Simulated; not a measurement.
This concerns the energy of the reaction as written. Reaction: 2/3 Al (fcc) + 71/3 Al2O3 (corundum) → cell A. A negative value means that the right-hand side lies lower.

Cell A: a periodic cell of Al2O3 (corundum, R-3c) with one neutral oxygen vacancy and no stacking fault, composition Al48O71, 80.1 Å² in cross-section and 13.1 Å long, its vectors in the (0001) plane held at the host's and the third relaxed; spin state with PBE: run without spin, k-point mesh 3×3×2.
```yaml
crystal:
  lattice:
    - [9.61749, 0.00000, -0.00374]
    - [-4.80874, 8.32899, 0.00000]
    - [-0.00510, -0.00295, 13.11871]
  atoms:
    - { symbol: Al, position: [0.00020, 0.00015, 0.14795] }
    - { symbol: Al, position: [0.33345, 0.16677, 0.18551] }
    - { symbol: Al, position: [0.16677, 0.33331, 0.01880] }
    - { symbol: Al, position: [0.16661, 0.33282, 0.31582] }
    - { symbol: Al, position: [0.33346, 0.16667, 0.48121] }
    - { symbol: Al, position: [0.17593, 0.34206, 0.52300] }
    - { symbol: Al, position: [0.00049, 0.00074, 0.35246] }
    - { symbol: Al, position: [0.99985, 0.99952, 0.64782] }
    - { symbol: Al, position: [0.16620, 0.33305, 0.81458] }
    - { symbol: Al, position: [0.99974, 0.99981, 0.85211] }
    - { symbol: Al, position: [0.33321, 0.16655, 0.68545] }
    - { symbol: Al, position: [0.33322, 0.16665, 0.98116] }
    - { symbol: O, position: [0.34723, 0.00012, 0.24996] }
    - { symbol: O, position: [0.48644, 0.16663, 0.08330] }
    - { symbol: O, position: [0.00043, 0.34726, 0.25025] }
    - { symbol: O, position: [0.33333, 0.31968, 0.08333] }
    - { symbol: O, position: [0.15351, 0.15320, 0.25013] }
    - { symbol: O, position: [0.18022, 0.01352, 0.08337] }
    - { symbol: O, position: [0.18070, 0.16623, 0.58358] }
    - { symbol: O, position: [0.32128, 0.33414, 0.41692] }
    - { symbol: O, position: [0.33333, 0.01277, 0.58333] }
    - { symbol: O, position: [0.16807, 0.48775, 0.41684] }
    - { symbol: O, position: [0.48596, 0.31886, 0.58309] }
    - { symbol: O, position: [0.01528, 0.18114, 0.41668] }
    - { symbol: O, position: [0.01348, 0.33340, 0.91654] }
    - { symbol: O, position: [0.15276, 0.99967, 0.75002] }
    - { symbol: O, position: [0.16632, 0.18001, 0.91673] }
    - { symbol: O, position: [0.99952, 0.15260, 0.75013] }
    - { symbol: O, position: [0.31973, 0.48621, 0.91640] }
    - { symbol: O, position: [0.34539, 0.34619, 0.74974] }
    - { symbol: Al, position: [0.00018, 0.50007, 0.14784] }
    - { symbol: Al, position: [0.33339, 0.66640, 0.18559] }
    - { symbol: Al, position: [0.16661, 0.83325, 0.01888] }
    - { symbol: Al, position: [0.16692, 0.83368, 0.31432] }
    - { symbol: Al, position: [0.33345, 0.66813, 0.48052] }
    - { symbol: Al, position: [0.16639, 0.83345, 0.51869] }
    - { symbol: Al, position: [0.99994, 0.50007, 0.35206] }
    - { symbol: Al, position: [0.99962, 0.49951, 0.64804] }
    - { symbol: Al, position: [0.16594, 0.83306, 0.81454] }
    - { symbol: Al, position: [0.99927, 0.49983, 0.85230] }
    - { symbol: Al, position: [0.33322, 0.66801, 0.68615] }
    - { symbol: Al, position: [0.33328, 0.66634, 0.98107] }
    - { symbol: O, position: [0.34694, 0.49982, 0.25026] }
    - { symbol: O, position: [0.48637, 0.66659, 0.08338] }
    - { symbol: O, position: [0.00007, 0.84697, 0.25006] }
    - { symbol: O, position: [0.33333, 0.81961, 0.08333] }
    - { symbol: O, position: [0.15331, 0.65329, 0.25005] }
    - { symbol: O, position: [0.18029, 0.51355, 0.08329] }
    - { symbol: O, position: [0.18124, 0.66544, 0.58345] }
    - { symbol: O, position: [0.32009, 0.83397, 0.41665] }
    - { symbol: O, position: [0.16691, 0.98638, 0.41671] }
    - { symbol: O, position: [0.48542, 0.81753, 0.58322] }
    - { symbol: O, position: [0.01403, 0.68029, 0.41691] }
    - { symbol: O, position: [0.01329, 0.83310, 0.91663] }
    - { symbol: O, position: [0.15360, 0.49976, 0.74925] }
    - { symbol: O, position: [0.16649, 0.68000, 0.91648] }
    - { symbol: O, position: [0.99952, 0.65259, 0.74979] }
    - { symbol: O, position: [0.31943, 0.98622, 0.91670] }
    - { symbol: O, position: [0.34657, 0.84721, 0.75002] }
    - { symbol: Al, position: [0.50006, 0.99998, 0.14779] }
    - { symbol: Al, position: [0.83372, 0.16699, 0.18556] }
    - { symbol: Al, position: [0.66647, 0.33329, 0.01871] }
    - { symbol: Al, position: [0.66693, 0.33341, 0.31456] }
    - { symbol: Al, position: [0.83639, 0.16760, 0.48104] }
    - { symbol: Al, position: [0.66682, 0.33300, 0.51885] }
    - { symbol: Al, position: [0.50073, 0.00045, 0.35213] }
    - { symbol: Al, position: [0.50028, 0.00040, 0.64798] }
    - { symbol: Al, position: [0.66617, 0.33358, 0.81420] }
    - { symbol: Al, position: [0.49975, 0.00009, 0.85235] }
    - { symbol: Al, position: [0.83334, 0.16644, 0.68545] }
    - { symbol: Al, position: [0.83325, 0.16665, 0.98121] }
    - { symbol: O, position: [0.84722, 0.00025, 0.24994] }
    - { symbol: O, position: [0.98649, 0.16680, 0.08334] }
    - { symbol: O, position: [0.50034, 0.34701, 0.24993] }
    - { symbol: O, position: [0.83337, 0.31980, 0.08334] }
    - { symbol: O, position: [0.65338, 0.15315, 0.25004] }
    - { symbol: O, position: [0.68027, 0.01356, 0.08335] }
    - { symbol: O, position: [0.68074, 0.16647, 0.58340] }
    - { symbol: O, position: [0.82038, 0.33342, 0.41681] }
    - { symbol: O, position: [0.83350, 0.01344, 0.58331] }
    - { symbol: O, position: [0.66714, 0.48640, 0.41653] }
    - { symbol: O, position: [0.98772, 0.32037, 0.58371] }
    - { symbol: O, position: [0.51391, 0.18024, 0.41665] }
    - { symbol: O, position: [0.51316, 0.33302, 0.91653] }
    - { symbol: O, position: [0.65264, 0.99959, 0.74976] }
    - { symbol: O, position: [0.66660, 0.18023, 0.91661] }
    - { symbol: O, position: [0.49976, 0.15281, 0.74996] }
    - { symbol: O, position: [0.81945, 0.48637, 0.91672] }
    - { symbol: O, position: [0.84685, 0.34675, 0.75011] }
    - { symbol: Al, position: [0.49990, 0.49988, 0.14786] }
    - { symbol: Al, position: [0.83342, 0.66674, 0.18545] }
    - { symbol: Al, position: [0.66649, 0.83323, 0.01883] }
    - { symbol: Al, position: [0.66740, 0.83389, 0.31436] }
    - { symbol: Al, position: [0.83333, 0.66643, 0.48121] }
    - { symbol: Al, position: [0.66705, 0.83323, 0.51863] }
    - { symbol: Al, position: [0.50047, 0.50019, 0.35209] }
    - { symbol: Al, position: [0.49073, 0.49946, 0.64366] }
    - { symbol: Al, position: [0.66672, 0.83346, 0.81460] }
    - { symbol: Al, position: [0.50006, 0.49955, 0.85085] }
    - { symbol: Al, position: [0.83028, 0.66455, 0.68562] }
    - { symbol: Al, position: [0.83295, 0.66660, 0.98111] }
    - { symbol: O, position: [0.84712, 0.50012, 0.25003] }
    - { symbol: O, position: [0.98640, 0.66663, 0.08332] }
    - { symbol: O, position: [0.50018, 0.84684, 0.25018] }
    - { symbol: O, position: [0.83329, 0.81976, 0.08333] }
    - { symbol: O, position: [0.65319, 0.65325, 0.25013] }
    - { symbol: O, position: [0.68018, 0.51364, 0.08333] }
    - { symbol: O, position: [0.67894, 0.66598, 0.58296] }
    - { symbol: O, position: [0.81982, 0.83323, 0.41655] }
    - { symbol: O, position: [0.83316, 0.51327, 0.58336] }
    - { symbol: O, position: [0.66715, 0.98640, 0.41687] }
    - { symbol: O, position: [0.98592, 0.81906, 0.58327] }
    - { symbol: O, position: [0.51307, 0.67949, 0.41741] }
    - { symbol: O, position: [0.51335, 0.83331, 0.91661] }
    - { symbol: O, position: [0.65138, 0.49919, 0.74998] }
    - { symbol: O, position: [0.66623, 0.68017, 0.91642] }
    - { symbol: O, position: [0.49860, 0.65301, 0.74983] }
    - { symbol: O, position: [0.81955, 0.98634, 0.91663] }
    - { symbol: O, position: [0.84628, 0.84637, 0.74986] }
```

Reference: Al (fcc, Fm-3m), 1 atom in the cell, k-point mesh 26×26×26 on the run's own vectors. Conventional cell: a = b = c = 4.042 Å, α = β = γ = 90.00°.

Reference: Al2O3 (corundum, R-3c), 40 atoms in the cell, the relaxed perfect crystal repeated, atoms not moved again, k-point mesh 3×3×5 on the run's own vectors.

Plane-wave PAW calculations with the program, its default PAW set, cutoff 420 eV, 500 eV for r2SCAN. The structures are at rest with PBE, within the held lattices; other levels are single points on them. HSE06 runs on coarser k-point meshes, mended by the PBE difference between the two meshes. Some cells are metallic or hold partly filled levels, where a hybrid on a coarse mesh is less sure. Neutral cells; Fermi-Dirac smearing of at most 0.10 eV in the solids, energies taken to zero width. The lattices are those relaxed with PBE, so at other levels the solids can be strained, which adds to the spread. Larger cells are relaxed from a start prepared with the learned potential CHGNet, on a coarser mesh till forces fall under 0.03 eV/Å, which some starts already meet. A dispersion term (D3(BJ), or D4 for r2SCAN) was computed beside these levels and is taken off wherever the name lacks it. Static lattices, no vibrational contributions. The structures are the rest points that the relaxations reached, not proven lowest. No correction for cell size. Cell A has symmetry C2 within 0.02 Å and got no random move, so less symmetric positions, which may lie lower, weren't tried.

Problem. Estimate the value that PBE returns for this input.

Solution. 1.76 eV, for 2/3 Al (fcc) + 71/3 Al2O3 (corundum) → cell A.

Problem. List the value at the remaining levels and say how far they part.

Solution. 
```
Level   value (eV)  less PBE
------  ----------  --------
r2SCAN        1.98      0.22
HSE06         1.92      0.16
```

The levels shown span 0.22 eV, from PBE (1.76) to r2SCAN (1.98).
